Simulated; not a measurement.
```yaml
crystal:
  lattice:
    - [4.40354, 0.00000, 0.00000]
    - [0.00000, 6.21988, 0.00000]
    - [0.00000, 0.00000, 13.11847]
  atoms:
    - { symbol: Al, position: [0.00000, 0.98910, 0.99782] }
    - { symbol: Sb, position: [0.50000, 0.23377, 0.00193] }
    - { symbol: Al, position: [0.50000, 0.48026, 0.16970] }
    - { symbol: Sb, position: [0.00000, 0.73047, 0.16307] }
    - { symbol: Al, position: [0.00000, 0.98026, 0.33121] }
    - { symbol: Sb, position: [0.50000, 0.23047, 0.33785] }
    - { symbol: Al, position: [0.50000, 0.48910, 0.50309] }
    - { symbol: Sb, position: [0.00000, 0.73377, 0.49898] }
    - { symbol: Cd, position: [0.00000, 0.02822, 0.66005] }
    - { symbol: Se, position: [0.50000, 0.28819, 0.66461] }
    - { symbol: Cd, position: [0.50000, 0.52822, 0.84086] }
    - { symbol: Se, position: [0.00000, 0.78819, 0.83630] }
```

The numbers are results of PBE (plane waves to 420 eV, PAW), not measurements. Scalar-relativistic, without spin–orbit coupling; with elements this heavy it can move edges by tenths of an eV. Its k-point mesh 6×4×2, Fermi–Dirac width 0.01 eV.

This cell holds two materials in layers. Name them, and give its gap.

A (110) superlattice of 4 layers of AlSb and 2 of CdSe (both in the zinc blende type), in-plane lattice that of AlSb; the cell holds Al4Sb4Cd2Se2 (CdSe held in this type, which need not be the stable form); the substrate's cell, relaxed on its own mesh, departs from cubic by 0.1 %.
- PBE gap of the superlattice over the mesh and listed points off it = 0.69 eV
